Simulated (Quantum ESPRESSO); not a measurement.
Worked example: self-consistent single point of MgCdS2 (P4/mmm, 4 atoms in the cell) in Quantum ESPRESSO.

Computed with PBEsol, spin-orbit coupling, PseudoDojo fully relativistic norm-conserving (PBESOL) pseudopotentials (plane waves; Quantum ESPRESSO).

```
MgCdS2
1.0
    3.80768     0.00000     0.00000
    0.00000     3.80768     0.00000
    0.00000     0.00000     5.38570
Mg Cd S
1 1 2
Direct
  0.50000   0.50000   0.50000
  0.00000   0.00000   0.00000
  0.00000   0.00000   0.50000
  0.50000   0.50000   0.00000
```

Reference input (self-consistent single point, DFT, PBEsol, plane waves, PseudoDojo standard norm-conserving (PBESOL) pseudopotentials): ecutwfc = 105 Ry; occupations = fixed; potentials = {Mg: Mg.upf, Cd: Cd.upf, S: S.upf}; K_POINTS = automatic 5 5 3 0 0 0; nbnd = 27; conv_thr = 1e-09 Ry. This run's input differs from it in these lines:

```diff
@@ -16,3 +16,5 @@
    occupations = 'fixed',
-   nbnd = 27,
+   nbnd = 54,
+   noncolin = .true.,
+   lspinorb = .true.,
 /
```

Its files differ too (potentials: PseudoDojo fully relativistic norm-conserving (PBESOL)).

Output (repeated stretches shortened):

```
     Self-consistent Calculation

     iteration #  1     ecut=   105.00 Ry     beta= 0.70

     Threshold (ethr) on eigenvalues was too large:
     Diagonalizing with lowered threshold

     total energy              =    -512.53730658 Ry
     estimated scf accuracy    <       0.21387415 Ry

     iteration #  2     ecut=   105.00 Ry     beta= 0.70

     total energy              =    -512.59615201 Ry
     estimated scf accuracy    <       0.08571925 Ry

     iteration #  3     ecut=   105.00 Ry     beta= 0.70

     total energy              =    -512.61476377 Ry
     estimated scf accuracy    <       0.00132580 Ry

   [... 4 blocks of this kind left out ...]

     iteration #  8     ecut=   105.00 Ry     beta= 0.70

     total energy              =    -512.61511837 Ry
     estimated scf accuracy    <          1.7E-09 Ry

     iteration #  9     ecut=   105.00 Ry     beta= 0.70
     End of self-consistent calculation

     highest occupied, lowest unoccupied level (ev):     7.9662    8.6834

!    total energy              =    -512.61511837 Ry
     estimated scf accuracy    <          7.0E-11 Ry

     convergence has been achieved in   9 iterations

     Forces acting on atoms (cartesian axes, Ry/au):

     atom    1 type  1   force =     0.00000000    0.00000000    0.00000000
   [... zero for the other atoms too ...]

     Total force =     0.000000     Total SCF correction =     0.000000

          total   stress  (Ry/bohr**3)                   (kbar)     P=      -31.09
  -0.00021039   0.00000000   0.00000000          -30.95        0.00        0.00
   0.00000000  -0.00021039   0.00000000            0.00      -30.95        0.00
   0.00000000   0.00000000  -0.00021329            0.00        0.00      -31.38

   JOB DONE.
```

The run converged in 9 iterations. Against the reference run the pressure moves little (-3.09 to -3.11 GPa) and the gap on the mesh stays at 0.717 eV.

The starting cell comes from a database of computed structures (which also holds hypothetical and non-ambient phases and stackings), without a prior relaxation at this level. With a pressure of about -3 GPa the cell is away from its equilibrium volume at this level.

Cost on one core of a shared machine: roughly 3 min.
